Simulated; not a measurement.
Unnamed-code run on TiO2 (Imm2, 6 atoms in the cell): self-consistent single point.

Computed with LDA (PW92), default PAW files made with PBE (plane waves; the unnamed code).

```yaml
crystal:
  lattice:
    - [-1.88304, 1.88304, 4.73123]
    - [1.88304, -1.88304, 4.73123]
    - [1.88304, 1.88304, -4.73123]
  atoms:
    - { symbol: Ti, position: [0.75528, 0.25528, 0.50000] }
    - { symbol: Ti, position: [0.00000, 0.00000, 0.00000] }
    - { symbol: O, position: [0.54200, 0.04200, 0.50000] }
    - { symbol: O, position: [0.79200, 0.79200, 0.00000] }
    - { symbol: O, position: [0.20800, 0.20800, 0.00000] }
    - { symbol: O, position: [0.95800, 0.45800, 0.50000] }
```

Reference input (self-consistent single point, DFT, LDA (PW92), plane waves, default PAW files made with PBE): basis.ecutwfc = 30.9 Ry; kpoints.mp_grid.grid = 9 9 9; hamiltonian.xc = lda; hamiltonian.pseudopotentials = {kind: paw} (the program's default PAW files); scf.occupations.method = fermi_dirac; scf.occupations.width = 0.0015 Ry. This run's input differs from it in these lines:

Unnamed-code input:
```diff
@@ -15,3 +15,3 @@
 kpoints:
-  mp_grid: { grid: [9, 9, 9] }
+  mp_grid: { grid: [5, 5, 5], shift: [0.5, 0.5, 0.5] }
 hamiltonian:
```

Output, abridged:

```
SCF iter   1: F=—  HF=-7130.482187 eV  |F-HF|=—  |Δ(HF+E_count)|=         —  Δρ=1.93e-2  dr2=2.22e-1  ethr=1.77e-3  ⟨swp⟩=5.4  Hψ=3379  notcnv=0
all-band conjugate gradients solve this SCF's bands
preconditioner: auto → none
SCF iter   2: F=—  HF=-7130.497588 eV  |F-HF|=—  |Δ(HF+E_count)|=   1.54e-2  Δρ=2.29e-2  dr2=3.26e-1  ethr=4.62e-4  ⟨swp⟩=2.0  Hψ=1572  notcnv=0  defer=42
   [... lines left out ...]
SCF iter   6: F=—  HF=-7130.432272 eV  |F-HF|=—  |Δ(HF+E_count)|=   1.61e-4  Δρ=2.04e-4  dr2=3.08e-5  ethr=5.71e-7  ⟨swp⟩=2.0  Hψ=1200  notcnv=0  defer=42
SCF iter   7: F=—  HF=-7130.432264 eV  |F-HF|=—  |Δ(HF+E_count)|=   7.54e-6  Δρ=4.16e-5  dr2=1.72e-6  ethr=6.42e-8  ⟨swp⟩=2.7  Hψ=1505  notcnv=0  defer=42
SCF iter   8: F=—  HF=-7130.432264 eV  |F-HF|=—  |Δ(HF+E_count)|=   2.35e-7  Δρ=2.51e-5  dr2=5.03e-7  ethr=3.59e-9  ⟨swp⟩=2.0  Hψ=1093  notcnv=0  defer=42
SCF iter   9: F=-7130.432264 eV  HF=-7130.432264 eV  |F-HF|=2.39e-8  |Δ(HF+E_count)|=   1.03e-7  Δρ=6.16e-6  dr2=2.57e-8  ethr=2.08e-10  ⟨swp⟩=7.2  Hψ=3403  notcnv=0
SCF 1 converged in 9 iterations: F = -7130.432264 eV  dr2 = 2.57e-8
Free energy (F): -7130.432264 eV
Internal energy: -7130.432264 eV  (E = F + TS)
E sigma→0 (E₀):  -7130.432264 eV
Fermi energy:    8.159366 eV
--- Forces (eV/Å), atoms counted from 1 ---
  atom   1  Ti    -0.00000000     0.00000000    -0.84798680
  atom   2  Ti     0.00000000     0.00000000     0.43099695
  atom   3  O     -0.00000000     0.00000000     0.05344960
  atom   4  O      0.00000000     0.00000000     0.11995012
  atom   5  O      0.00000000     0.00000000     0.10202264
  atom   6  O      0.00000000     0.00000000     0.14158166
--- Stress (GPa, compression-positive) ---
       -0.856046      -0.000000      -0.000000
       -0.000000      -6.795203      -0.000000
       -0.000000      -0.000000      -2.043278
  P = ⅓ Tr σ = -3.2315 GPa (-32.315 kbar)
  The stress holds the Pulay correction. Without it, at fixed plane waves, as pw.x and ABINIT print it: P = -4.1897 GPa
```

The run converged in 9 iterations. Against the reference run the free energy hardly moves (within 1 meV/atom), the pressure stays at -3.23 GPa, the largest force hardly changes (0.849 to 0.848 eV/Å) and the gap on the mesh goes from 2.049 to 2.152 eV.

The starting cell has typed, rounded lattice constants, without a prior relaxation at this level. Its lattice was rescaled by up to half a per cent. One atom was moved a little off its site on purpose. The unnamed code's pressure includes its estimate of the finite-basis (Pulay) stress. Without the estimate this run gives -4.19 GPa. Another mesh or the band path of this cell gives a smaller gap, so this value is not converged in the mesh.
